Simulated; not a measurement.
This concerns the formation energy of Sc_Al + V_Al in Al (fcc, Fm-3m). Reaction: Sc (hcp) + 106 Al (fcc) → cell A.

Cell A: a supercell of 108 sites of Al (fcc, Fm-3m) with one empty Al site amid 11 Al and the Sc; Sc on an Al site (11 Al at 2.88–2.98 Å); the closest two of these centres are 2.7 Å apart; spin state with PBE: run without spin, k-point mesh 3×3×3.
```
CELL_PARAMETERS angstrom
     12.12333     0.00000     0.00000
      0.00000    12.12333     0.00000
      0.00000     0.00000    12.12333
ATOMIC_POSITIONS crystal
  Sc 0.00000 0.99246 0.99246
  Al 0.00000 0.16637 0.16637
  Al 0.16751 0.99919 0.16741
  Al 0.16751 0.16741 0.99919
  Al 0.00000 0.00025 0.33629
  Al 0.00000 0.16581 0.50220
  Al 0.16654 0.99989 0.50192
  Al 0.16632 0.16623 0.33371
  Al 0.00000 0.99529 0.67588
  Al 0.00000 0.16973 0.83163
  Al 0.17351 0.99864 0.83038
  Al 0.16728 0.16719 0.66571
  Al 0.00000 0.33629 0.00025
  Al 0.00000 0.50220 0.16581
  Al 0.16632 0.33371 0.16623
  Al 0.16654 0.50192 0.99989
  Al 0.00000 0.33355 0.33355
  Al 0.00000 0.50109 0.50109
  Al 0.16619 0.33305 0.49983
  Al 0.16619 0.49983 0.33305
  Al 0.00000 0.33452 0.66609
  Al 0.00000 0.50224 0.83317
  Al 0.16693 0.33474 0.83310
  Al 0.16664 0.50002 0.66636
  Al 0.00000 0.67588 0.99529
  Al 0.00000 0.83163 0.16973
  Al 0.16728 0.66571 0.16719
  Al 0.17351 0.83038 0.99864
  Al 0.00000 0.66609 0.33452
  Al 0.00000 0.83317 0.50224
  Al 0.16664 0.66636 0.50002
  Al 0.16693 0.83310 0.33474
  Al 0.00000 0.66932 0.66932
  Al 0.16569 0.66896 0.83190
  Al 0.16569 0.83190 0.66896
  Al 0.33614 0.00086 0.00086
  Al 0.33323 0.16684 0.16684
  Al 0.50000 0.00014 0.16822
  Al 0.50000 0.16822 0.00014
  Al 0.33278 0.99993 0.33420
  Al 0.33289 0.16677 0.49938
  Al 0.50000 0.99994 0.49940
  Al 0.50000 0.16674 0.33296
  Al 0.33478 0.99996 0.66522
  Al 0.33437 0.16772 0.83275
  Al 0.50000 0.00077 0.83262
  Al 0.50000 0.16662 0.66631
  Al 0.33278 0.33420 0.99993
  Al 0.33289 0.49938 0.16677
  Al 0.50000 0.33296 0.16674
  Al 0.50000 0.49940 0.99994
  Al 0.33268 0.33331 0.33331
  Al 0.33307 0.49924 0.49924
  Al 0.50000 0.33331 0.50004
  Al 0.50000 0.50004 0.33331
  Al 0.33242 0.33351 0.66650
  Al 0.33190 0.50070 0.83312
  Al 0.50000 0.33396 0.83286
  Al 0.50000 0.49996 0.66651
  Al 0.33478 0.66522 0.99996
  Al 0.33437 0.83275 0.16772
  Al 0.50000 0.66631 0.16662
  Al 0.50000 0.83262 0.00077
  Al 0.33242 0.66650 0.33351
  Al 0.33190 0.83312 0.50070
  Al 0.50000 0.66651 0.49996
  Al 0.50000 0.83286 0.33396
  Al 0.33392 0.66567 0.66567
  Al 0.33670 0.83198 0.83198
  Al 0.50000 0.66567 0.83295
  Al 0.50000 0.83295 0.66567
  Al 0.66386 0.00086 0.00086
  Al 0.66677 0.16684 0.16684
  Al 0.83249 0.99919 0.16741
  Al 0.83249 0.16741 0.99919
  Al 0.66722 0.99993 0.33420
  Al 0.66711 0.16677 0.49938
  Al 0.83346 0.99989 0.50192
  Al 0.83368 0.16623 0.33371
  Al 0.66522 0.99996 0.66522
  Al 0.66563 0.16772 0.83275
  Al 0.82649 0.99864 0.83038
  Al 0.83272 0.16719 0.66571
  Al 0.66722 0.33420 0.99993
  Al 0.66711 0.49938 0.16677
  Al 0.83368 0.33371 0.16623
  Al 0.83346 0.50192 0.99989
  Al 0.66732 0.33331 0.33331
  Al 0.66693 0.49924 0.49924
  Al 0.83381 0.33305 0.49983
  Al 0.83381 0.49983 0.33305
  Al 0.66758 0.33351 0.66650
  Al 0.66810 0.50070 0.83312
  Al 0.83307 0.33474 0.83310
  Al 0.83336 0.50002 0.66636
  Al 0.66522 0.66522 0.99996
  Al 0.66563 0.83275 0.16772
  Al 0.83272 0.66571 0.16719
  Al 0.82649 0.83038 0.99864
  Al 0.66758 0.66650 0.33351
  Al 0.66810 0.83312 0.50070
  Al 0.83336 0.66636 0.50002
  Al 0.83307 0.83310 0.33474
  Al 0.66608 0.66567 0.66567
  Al 0.66330 0.83198 0.83198
  Al 0.83431 0.66896 0.83190
  Al 0.83431 0.83190 0.66896
```

Reference: Sc (hcp, P6₃/mmc), 2 atoms in the cell, k-point mesh 24×24×12 on the run's own vectors. Conventional cell: a = 3.3177 Å, b = 3.3177 Å, c = 5.1849 Å, α = 90.00°, β = 90.00°, γ = 120.00°.

Reference: Al (fcc, Fm-3m), 108 atoms in the cell, the relaxed perfect crystal repeated, atoms not moved again, k-point mesh 3×3×3 on the run's own vectors.

All numbers come from an electronic-structure code, plane waves with PAW, the program's default PAW set, cutoff 420 eV. The structures are at rest with PBE, within the held lattices. Neutral cells; Fermi-Dirac smearing of at most 0.10 eV in the solids, energies taken to zero width. Larger cells are relaxed from a start prepared with the learned potential CHGNet, on a coarser mesh till forces fall under 0.03 eV/Å, which some starts already meet. A dispersion term (D3(BJ), or D4 for r2SCAN) was computed beside these levels and is taken off wherever the name lacks it. Space groups of crystals are read within 0.01 Å. No zero-point or thermal terms. Cells are local rest points, mostly with their start's symmetry. Values are for these cell sizes. Mesh and cell size may move defect energies by 0.1 eV or more. Cell A has symmetry Amm2 within 0.02 Å and got no random move, so less symmetric positions, which may lie lower, weren't tried.

Task: Give the value at the level PBE.

Result: -0.31 eV, for Sc (hcp) + 106 Al (fcc) → cell A.
